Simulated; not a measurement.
**PBE-D3(BJ) against r2SCAN+rVV10: PbI2, pressure 4.5 GPa**

The parent structure is PbI2 in the CdI2 type structure (space group P-3m1, No. 164; a = 4.559 Å, c = 6.973 Å).

(Cell as relaxed with PBE-D3(BJ).)

Levels (PAW): PBE-D3(BJ) (420 eV, scalar-relativistic without spin-orbit coupling); r2SCAN+rVV10 (500 eV, scalar-relativistic without spin-orbit coupling).

Each level relaxes its own structure.

| base | PBE-D3(BJ) | r2SCAN+rVV10 |
|---|---|---|
| volume per atom | 41.84 Å³ | 42.34 Å³ |
| lattice parameter a | 4.559 Å | 4.560 Å |
| band gap | 2.18 eV | 2.58 eV |

The change: a hydrostatic pressure of 4.5 GPa.

```tsv
quantity	PBE-D3(BJ)	r2SCAN+rVV10
volume per atom	34.96 Å³	[?]
electron mass	0.54 mₑ along k, 0.20 mₑ across (at A)	[?]
hole mass	0.30 mₑ along k, 0.25 mₑ across (at A)	[?]
band gap	1.86 eV	[?]
```

Question: What does r2SCAN+rVV10 give?

Answer: 
- volume per atom, r2SCAN+rVV10: 35.61 Å³
- electron mass, r2SCAN+rVV10: 0.73 mₑ along k, 0.21 mₑ across (at A)
- hole mass, r2SCAN+rVV10: 0.34 mₑ along k, 0.29 mₑ across (at A)
- band gap, r2SCAN+rVV10: 2.28 eV

PBE-D3(BJ)'s volume per atom lies 0.65 Å³ below r2SCAN+rVV10's (1.8 %); PBE-D3(BJ)'s band gap lies 0.42 eV below r2SCAN+rVV10's. Neither level is exact; r2SCAN+rVV10 is the comparison here, not a measurement.

With I and Pb present, leaving out spin-orbit coupling can change the band edges. Load acts through the strain it causes; cell and atoms are relaxed under it. Masses are band curvatures over ±0.01 Å⁻¹ around the edge. Along k means along the line from Γ to the band edge. Stability against distortions was not tested.
